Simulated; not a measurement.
The starting structures come from a database of crystals and need not be the phases stable at ambient conditions.

The decay constant κ of evanescent states in the gap governs leakage through a thin film.

Given:

```
Ag2CO3
1.0
    4.91520     0.00000     0.00000
    0.00000     9.65844     0.00000
    0.21837     0.00000     3.16056
Ag C O
4 2 6
Direct
  0.79927   0.57102   0.23950
  0.20073   0.42898   0.76050
  0.20073   0.07102   0.76050
  0.79927   0.92898   0.23950
  0.28623   0.75000   0.80903
  0.71377   0.25000   0.19097
  0.59229   0.13456   0.28160
  0.40771   0.86544   0.71840
  0.40771   0.63456   0.71840
  0.59229   0.36544   0.28160
  0.04142   0.75000   0.99323
  0.95858   0.25000   0.00677
```

Space group of this cell: P2_1/m. The cell is taken as given; by r2SCAN its mean pressure is -0.6 GPa.

Transport runs along the normal of the first two printed cell vectors.

No gap correction and no spin-orbit coupling; mid-gap values are interpolated between computed energies.

Task: Predict the band gap and the smallest decay constant κ at mid-gap from r2SCAN.

Result: Gap 0.81 eV on a 6×4×10 mesh; κ = 0.428 1/Å, at the zone centre.
